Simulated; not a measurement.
The reference is SrZrO$_{3}$ in the cubic perovskite structure (space group Pm-3m, No. 221; a = 4.130 Å).

It is then changed as follows: a hydrostatic pressure of 10 GPa.

Levels (PAW): PBEsol (420 eV, spin-orbit coupling left out); PBEsol+SOC (420 eV, with spin-orbit coupling).

The geometry is relaxed with PBEsol.

- PBEsol pressure: 10.00 GPa
- PBEsol lowest conduction level above the VBM at special points: Γ 3.41 eV; X 3.92 eV; M 6.29 eV; R 6.30 eV
- PBEsol gap character: indirect, R → Γ

Problem. How does going to PBEsol+SOC change the pressure, lowest conduction level above the VBM at special points and gap character, and what is the electron mass with PBEsol+SOC?

Solution. The pressure stays essentially unchanged (10.00 GPa against 9.99 GPa); the lowest conduction level above the VBM at special points goes from Γ 3.41 eV; X 3.92 eV; M 6.29 eV; R 6.30 eV to Γ 3.38 eV; X 3.91 eV; M 6.26 eV; R 6.30 eV; the electron mass (degenerate bands, along [100]) is 0.33, 0.77 mₑ (at Γ); the gap character remains indirect, R → Γ.

Single points use the geometry relaxed with PBEsol. Differences between runs with and without spin-orbit coupling are approximate. Load acts through the strain it causes; cell and atoms are relaxed under it. Masses are band curvatures over ±0.01 Å⁻¹ around the edge. Whether these cells are dynamically stable was not tested. Competing high-pressure phases were not computed. Many cubic perovskites are stable only at high temperature; tilts and polar distortions were not tested.
